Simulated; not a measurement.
For SrAlO3 (model structure, started from the PbTiO3 type, Pm-3m, No. 221, 5 atoms in the cell), LDA (PAW) gives:

```
Item                                   Value
------------------------------  ------------
equilibrium lattice constant a       3.746 Å
bulk modulus B0                      177 GPa
cohesive energy                 6.48 eV/atom
```

Question: What does PBEsol (plane waves, PAW) give for the same quantities?

Answer: 
- lattice constant a: 3.788 Å (rises by 1.1 %)
- bulk modulus: 162 GPa (drops by 8.5 %)
- cohesive energy: 5.86 eV/atom (drops by 0.62 eV/atom)

Changes are worked out from the printed values.

Unless a cell is named, each level is at its own relaxed cell (LDA 10.51, PBEsol 10.87 Å³/atom).

Caveats: the bulk modulus is −V dP/dV from two relaxed cells at ±2 % in volume (LDA, PBEsol). The program's density-functional and Hartree–Fock values are scalar-relativistic unless marked +SOC, with PAW data made under PBE.

A model structure was made by putting elements into a prototype or built by hand; it is no filed structure, need not be a known phase, and can be a saddle point held by its symmetry.
